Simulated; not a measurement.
## Worked example: self-consistent single point of LaGa3Pd2 (P6/mmm, 6 atoms in the cell) in the unnamed code

Method of the run: PBEsol, PAW files made with PBE (plane waves; the unnamed code).

The input file:

Unnamed-code input:
```yaml
crystal:
  lattice:
    - [5.443680, 0.000000, 0.000000]
    - [-2.721840, 4.714365, 0.000000]
    - [0.000000, 0.000000, 4.290210]
  atoms:
    - { symbol: La, position: [0.000000, 0.000000, 0.000000] }
    - { symbol: Ga, position: [0.500000, 0.000000, 0.500000] }
    - { symbol: Ga, position: [0.500000, 0.500000, 0.500000] }
    - { symbol: Ga, position: [0.000000, 0.500000, 0.500000] }
    - { symbol: Pd, position: [0.666667, 0.333333, 0.000000] }
    - { symbol: Pd, position: [0.333333, 0.666667, 0.000000] }
basis:
  ecutwfc: 420.0 eV
kpoints:
  mp_grid: { grid: [6, 6, 7] }
hamiltonian:
  xc: pbesol
  pseudopotentials: { paw: { folder: ./paw }, kind: paw }
scf:
  occupations: { method: gaussian, width: 0.05 eV }
output:
  forces: true
  eigenvalues: true
  stress: true
```

The program printed (abridged):

```
WARN the atoms were moved onto the symmetric positions of the space group found under crystal.symmetry.tolerance 1.0e-5 (fractional …
WARN dft: RAYON_NUM_THREADS=1 ignored (pool sized by the plan → 1); use --threads N
Pseudopotentials: kind: paw
Pseudopotential: La, paw, valence charge 11
Pseudopotential: Ga, paw, valence charge 13
Pseudopotential: Pd, paw, valence charge 18
Crystal: 6 atoms, lattice volume = 110.102 Å³
Basis set: ecut = 420 eV, 2121 PW (Γ), exchange–correlation on 80×80×60 points (8 copies of the dense FFT grid, shifted against one another)
Bands: 52, of which v1, the nominal top of the filled ones, is band 43 counted from 1 (42 counted from 0)
Symmetry: 24 space group operations
Space group: P6/mmm (ITA 191), of the structure as read, at distance tolerance 4.8e-5 Å
k-points: 28 of 252
PAW frozen core: La, regenerated for the run's functional, and the local potential with it
PAW frozen core: Ga, regenerated for the run's functional, and the local potential with it
PAW frozen core: Pd, regenerated for the run's functional, and the local potential with it
Initial density: superposition of atomic densities (chi_scale 0.1, normalization cell, long waves kept (reshape's long-wave potential 0.00 eV rms))
Initial wavefunctions: pseudopotential atomic-orbital guess
Eigensolver: davidson
Functional: x = pbesol(κ = 0.804, μ = 0.12345679012345678), c = pbesol(β = 0.046)
SCF iter   1: F=—  HF=-31251.577301 eV  |F-HF|=—  |Δ(HF+E_count)|=         —  Δρ=8.88e-1  dr2=1.62e3  ethr=3.10e-3  ⟨swp⟩=6.0  Hψ=4620  notcnv=0  defer=1
all-band conjugate gradients solve this SCF's bands
preconditioner: auto → Kerker (q_TF=auto, 2.618 Å⁻¹)
SCF iter   2: F=—  HF=-31210.489743 eV  |F-HF|=—  |Δ(HF+E_count)|=    4.11e1  Δρ=1.03e-1  dr2=1.90e1  ethr=3.10e-3  ⟨swp⟩=4.0  Hψ=3801  notcnv=0  defer=46
SCF iter   3: F=—  HF=-31210.090553 eV  |F-HF|=—  |Δ(HF+E_count)|=   3.99e-1  Δρ=6.92e-2  dr2=9.29e0  ethr=3.10e-3  ⟨swp⟩=2.1  Hψ=1869  notcnv=0  defer=42
SCF iter   4: F=—  HF=-31209.722537 eV  |F-HF|=—  |Δ(HF+E_count)|=   3.68e-1  Δρ=4.10e-2  dr2=3.03e0  ethr=3.10e-3  ⟨swp⟩=2.8  Hψ=1716  notcnv=0  defer=42
SCF iter   5: F=—  HF=-31209.558923 eV  |F-HF|=—  |Δ(HF+E_count)|=   1.64e-1  Δρ=3.05e-2  dr2=1.61e0  ethr=3.10e-3  ⟨swp⟩=2.4  Hψ=1880  notcnv=0  defer=37
SCF iter   6: F=—  HF=-31209.371319 eV  |F-HF|=—  |Δ(HF+E_count)|=   1.88e-1  Δρ=1.74e-2  dr2=4.89e-1  ethr=1.87e-3  ⟨swp⟩=4.1  Hψ=2128  notcnv=0  defer=32
SCF iter   7: F=—  HF=-31209.305716 eV  |F-HF|=—  |Δ(HF+E_count)|=   6.56e-2  Δρ=1.13e-2  dr2=2.25e-1  ethr=5.68e-4  ⟨swp⟩=3.6  Hψ=1900  notcnv=0  defer=33
SCF iter   8: F=—  HF=-31209.252143 eV  |F-HF|=—  |Δ(HF+E_count)|=   5.36e-2  Δρ=4.11e-3  dr2=2.81e-2  ethr=2.61e-4  ⟨swp⟩=4.6  Hψ=3115  notcnv=0  defer=35
SCF iter   9: F=—  HF=-31209.244903 eV  |F-HF|=—  |Δ(HF+E_count)|=   7.24e-3  Δρ=1.88e-3  dr2=7.02e-3  ethr=3.27e-5  ⟨swp⟩=5.5  Hψ=3234  notcnv=0  defer=37
SCF iter  10: F=—  HF=-31209.243428 eV  |F-HF|=—  |Δ(HF+E_count)|=   1.48e-3  Δρ=1.12e-3  dr2=2.42e-3  ethr=8.16e-6  ⟨swp⟩=2.6  Hψ=2187  notcnv=0  defer=36
SCF iter  11: F=—  HF=-31209.242780 eV  |F-HF|=—  |Δ(HF+E_count)|=   6.48e-4  Δρ=3.59e-4  dr2=2.25e-4  ethr=2.81e-6  ⟨swp⟩=3.2  Hψ=2725  notcnv=0  defer=35
SCF iter  12: F=—  HF=-31209.242712 eV  |F-HF|=—  |Δ(HF+E_count)|=   6.77e-5  Δρ=1.00e-4  dr2=1.73e-5  ethr=2.62e-7  ⟨swp⟩=2.1  Hψ=2590  notcnv=0  defer=35
SCF iter  13: F=—  HF=-31209.242714 eV  |F-HF|=—  |Δ(HF+E_count)|=   2.51e-6  Δρ=2.23e-5  dr2=8.40e-7  ethr=2.01e-8  ⟨swp⟩=2.0  Hψ=2429  notcnv=0  defer=35
SCF iter  14: F=-31209.242714 eV  HF=-31209.242714 eV  |F-HF|=2.21e-9  |Δ(HF+E_count)|=   2.85e-7  Δρ=1.93e-6  dr2=4.94e-9  ethr=1.16e-10  ⟨swp⟩=10.8  Hψ=8460  notcnv=0
SCF 1 converged in 14 iterations: F = -31209.242714 eV  dr2 = 4.94e-9
SCF converged after 14 iterations
Free energy (F): -31209.242714 eV
Harris-Foulkes:  -31209.242714 eV  (|F-HF|=2.21e-9)
Internal energy: -31209.242152 eV  (E = F + TS)
E sigma→0 (E₀):  -31209.242433 eV
Entropy (-TS):   -0.000562 eV (-0.094 meV/atom)
Fermi energy:    14.119290 eV
--- Per-component energies (eV) ---
  E_band       = -447.307193
  E_kinetic    = 1423.079937
  E_local      = -9294.549057  (includes V_loc(G=0)·N_el)
  E_nonlocal   = 555.140516
  E_hartree    = 4841.337239
  E_xc         = -609.208886
  E_vxc        = -666.966163  (∫ρ·V_xc dr)
  E_paw        = -18674.005946  (= ΣΔE_a)
  E_vpaw       = -2146.682085  (= ΣTr[D̂ρ^β])
  E_aug_tail   = -0.000280  (compensation charges beyond the density's cutoff)
  E_ewald      = -9454.398698
  E_core_change = 3.363024  (= ΣΔE_core)
  E_smearing   = -0.000562  (= −TS)
  E_closure    = -0.000000  (closes the sum)
  Σ components = -31209.242714   (vs F -31209.242714, Δ=0.00e0)
--- Forces (eV/Å), atoms counted from 1 ---
  atom   1  La     0.00000000    -0.00000000     0.00000000
   [... zero for the other atoms too ...]
  max |Σ_I F_I| component: 1.39e-17 eV/Å
--- Stress (GPa, compression-positive) ---
       -2.870173       0.000000       0.000000
        0.000000      -2.870173       0.000000
        0.000000       0.000000      -2.204830
  P = ⅓ Tr σ = -2.6484 GPa (-26.484 kbar)
  The stress holds the Pulay correction. Without it, at fixed plane waves, as pw.x and ABINIT print it: P = -2.6855 GPa
--- Band table (eV; the first three rows and the last of 28) ---
  k-point 0: bands = ["-70.5085", "-70.5044", "-36.3619", "-36.3555", "-36.2383", "-36.2383", "-36.2041", "-36.2041", "-18.2405", "-2.0542", "-2.0542", "-1.8784", "-0.9645", "-0.8256", "-0.8256", "-0.7428", "-0.6389", "-0.6313", "-0.6313", [...]
  k-point 1: bands = ["-70.5085", "-70.5044", "-36.3622", "-36.3556", "-36.2382", "-36.2382", "-36.2041", "-36.2041", "-18.2379", "-2.0553", "-2.0553", "-1.9420", "-0.9586", "-0.8254", "-0.8254", "-0.7539", "-0.6303", "-0.6192", "-0.6192", [...]
  k-point 2: bands = ["-70.5084", "-70.5044", "-36.3628", "-36.3558", "-36.2381", "-36.2381", "-36.2041", "-36.2041", "-18.2320", "-2.0777", "-2.0577", "-2.0577", "-0.9465", "-0.8250", "-0.8250", "-0.7783", "-0.6120", "-0.5919", "-0.5919", [...]
  k-point 27: bands = ["-70.5064", "-70.5064", "-36.3597", "-36.3597", "-36.2415", "-36.2211", "-36.2211", "-36.2008", "-18.2243", "-2.1414", "-2.0557", "-2.0557", "-0.7665", "-0.7207", "-0.7207", "-0.6655", "-0.6655", "-0.5973", "-0.5973", [...]
```

The run converged in 14 iterations.

The starting cell comes from a database of computed structures (which also holds hypothetical and non-ambient phases and stackings), without a prior relaxation at this level. Spin polarisation is off. The unnamed code's pressure includes its estimate of the finite-basis (Pulay) stress.
